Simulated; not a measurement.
## One structure in several materials: (110) film, 6 layers, bare, biaxial strain -1.5 %

Method: PBE (plane waves to 420 eV, PAW).

Model cells with vacuum, each cut from its own PBE crystal and relaxed in the symmetry of the start; in-plane lattice held, smallest surface cell. Spin was allowed only where a name says so.

Spin-orbit coupling is left out. Gaps are taken between levels at the points of each run's k-mesh (5 × 7 × 1 for GaP, for example), so the true gap can be somewhat smaller where a band edge lies between them.

| material | gap (eV) |
|---|---|
| InP (zinc blende) | ___ |
| CdS (zinc blende, the less common polytype) | 1.46 |
| InSb (zinc blende) | 0.42 |
| GaP (zinc blende) | ___ |
| BP (zinc blende) | 0.41 |
| InAs (zinc blende) | 0.48 |
| GaN (zinc blende, the less common polytype) | 1.56 |
| BAs (zinc blende) | 0.25 |
| AlN (zinc blende, the less common polytype) | 2.65 |

### Question
What belongs in the gaps?

### Answer

- InP (zinc blende), gap (eV): 0.99
- GaP (zinc blende), gap (eV): 1.09
